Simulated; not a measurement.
**Carrier doping in NaCl**

Base system: NaCl in the rock salt structure (space group Fm-3m, No. 225; a = 5.696 Å).

Carriers are added at fixed cell with a uniform background; the Fermi–Dirac width is that of 300 K.

Computed with PBE, no spin-orbit coupling and no spin polarisation. The atoms stay on their ideal sites, so the carriers are spread over the whole crystal; in real NaCl, holes self-trap on pairs of chlorine ions (V_K centres), which these rows don't describe.

Notes on the quantities. Fermi level from band edge: Fermi level relative to the doped band's edge (positive inside the band; to 0.05 eV).

```tsv
change	gap between the host's bands	Fermi level from band edge
undoped	5.00 eV	–
electrons 1.0×10^21 cm⁻³	4.95 eV	+0.75 eV
electrons 3.0×10^21 cm⁻³	4.85 eV	+1.40 eV
electrons 7.0×10^21 cm⁻³	4.67 eV	+2.05 eV
holes 1.0×10^21 cm⁻³	5.07 eV	+0.05 eV
holes 3.0×10^21 cm⁻³	5.23 eV	+0.10 eV
holes 7.0×10^21 cm⁻³	(withheld)	(withheld)
```

**Question.** What belongs in the blanks?

**Answer.** 
- holes 7.0×10^21 cm⁻³, gap between the host's bands: 5.55 eV
- holes 7.0×10^21 cm⁻³, Fermi level from band edge: +0.15 eV

Carriers are added with a uniform compensating background; total energy and stress of such cells depend on the potential's zero and are not compared; many-body gap narrowing is missing at this level. No phonon test of stability was made.
